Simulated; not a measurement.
Consider the following.

End structure of the (111)B surface of 3C silicon carbide, C-terminated, Cl on every top atom (bottom of the slab: 1 H on 1 bottom site):

```yaml
crystal:
  lattice:
    - [3.09713, 0.00000, 0.00000]
    - [-1.54856, 2.68219, 0.00000]
    - [0.00000, 0.00000, 27.50000]
  atoms:
    - { symbol: Si, position: [0.66667, 0.33333, 0.34512] }
    - { symbol: C, position: [0.33333, 0.66667, 0.36811] }
    - { symbol: Si, position: [0.33333, 0.66667, 0.43700] }
    - { symbol: C, position: [0.00000, 0.00000, 0.45998] }
    - { symbol: Si, position: [0.00000, 0.00000, 0.52896] }
    - { symbol: C, position: [0.66667, 0.33333, 0.55193] }
    - { symbol: Si, position: [0.66667, 0.33333, 0.62104] }
    - { symbol: C, position: [0.33333, 0.66667, 0.64290] }
    - { symbol: H, position: [0.66667, 0.33333, 0.29057] }
    - { symbol: Cl, position: [0.33333, 0.66667, 0.70890] }
```

Set-up: 10 atoms, 11.5 Å thick at the start with caps and adatoms (thin: gaps and levels are the slab's own); mesh 6x6x1; 0.025 eV smearing; dipole correction on; single point; on the structure that PBE left under its start's symmetry; no spin, no spin-orbit, no U. It is one candidate, not shown to be the stable structure of the face.

Give the gap of the slab on its k-mesh at the level HSE06, at the PBE geometry.

1.39 eV

What highest filled level below the top vacuum level does HSE06, at the PBE geometry give?

5.73 eV
